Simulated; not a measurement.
A computed series for SrO: response to strain

Take SrO in the rock salt structure (space group Fm-3m, No. 225) as the base.

```cif
data_OSr
_chemical_formula_sum 'Sr1 O1'
_space_group_name_H-M_alt 'P 1'
_space_group_IT_number 1
_cell_length_a 3.62210
_cell_length_b 3.62210
_cell_length_c 3.62210
_cell_angle_alpha 60.000
_cell_angle_beta 60.000
_cell_angle_gamma 60.000
loop_
_space_group_symop_operation_xyz
  'x, y, z'
loop_
_atom_site_label
_atom_site_type_symbol
_atom_site_fract_x
_atom_site_fract_y
_atom_site_fract_z
_atom_site_occupancy
Sr1 Sr 0.00000 0.00000 0.00000 1
O1 O 0.50000 0.50000 0.50000 1
```

Strains are applied to the cell and any free atomic positions relax.

Level of theory: PBEsol (plane waves to 420 eV, PAW, no spin-orbit coupling).

```
variant                   band gap  width of the top valence band   pressure
------------------------  --------  -----------------------------  ---------
base                       3.20 eV                        1.15 eV   0.00 GPa
isotropic strain −3.00 %   3.10 eV                        1.35 eV  10.54 GPa
isotropic strain −2.50 %   3.13 eV                        1.30 eV   8.46 GPa
isotropic strain −1.50 %   3.16 eV                        1.24 eV   4.71 GPa
isotropic strain +0.50 %   3.21 eV                        1.12 eV  -1.36 GPa
isotropic strain +1.00 %   3.21 eV                              …          …
isotropic strain +1.50 %   3.22 eV                        1.06 eV  -3.79 GPa
isotropic strain +2.00 %   3.23 eV                        1.04 eV  -4.87 GPa
isotropic strain +2.50 %   3.23 eV                        1.01 eV  -5.88 GPa
isotropic strain +3.00 %   3.24 eV                        0.99 eV  -6.81 GPa
```

Problem. What belongs in the blanks?

Solution. 
- isotropic strain +1.00 %, width of the top valence band: 1.09 eV
- isotropic strain +1.00 %, pressure: -2.62 GPa

Stability against distortions was not tested.

The program is a code for electronic structure.
